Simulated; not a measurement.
Base system: HgSe in the zinc blende structure (space group F-43m, No. 216; a = 6.133 Å).

The other end (x = 1) is CdSe in the zinc blende structure (space group F-43m, No. 216): 28.12 Å³/atom, gap 0.48 eV.

The values are results of PBEsol, PAW, 420 eV (no spin-orbit coupling), not measurements.

Base values:

Band gap: zero

It is then changed as follows: a fraction x = 0.25 of the Hg sites is given to Cd, ordered in a cell of 8 atoms (starting symmetry P-4m2) and fully relaxed.

Tabulated Pauling electronegativity and covalent radius: Hg 2.00, 1.32 Å; Cd 1.69, 1.44 Å.

Starting cell:

```xyz
8
Lattice="0.0000 -3.0603 -3.0603 0.0000 -3.0603 3.0603 -12.2410 0.0000 0.0000" Properties=species:S:1:pos:R:3 pbc="T T T"
Se   -10.7109    -4.5904     1.5301
Se    -7.6506    -1.5301     1.5301
Se    -4.5904    -1.5301    -1.5301
Se    -1.5301    -1.5301     1.5301
Hg     0.0000     0.0000     0.0000
Cd    -9.1808    -3.0603     0.0000
Hg    -6.1205    -3.0603    -3.0603
Hg    -3.0603    -3.0603     0.0000
```

Question: What does the calculation give for the mean first-shell distances after the change?

Answer: The mean first-shell distances comes out as Hg–Se 2.655 Å (end compound 2.656 Å), Cd–Se 2.636 Å (end compound 2.633 Å).

Question: Predict the new deviation of the volume from the linear.

Answer: The deviation of the volume from the linear (Vegard-type) interpolation is 0.0 %.

Question: How does this affect the band gap?

Answer: The band gap stays zero.

Each cell is one ordered arrangement of few atoms, which overstates ordering effects compared with a random alloy. With Hg present, leaving out spin-orbit coupling can change the band edges. Whether these cells are dynamically stable was not tested. All final runs are without spin polarisation. The zero or small gap of CdHg3Se4 and HgSe can change with the level of theory.
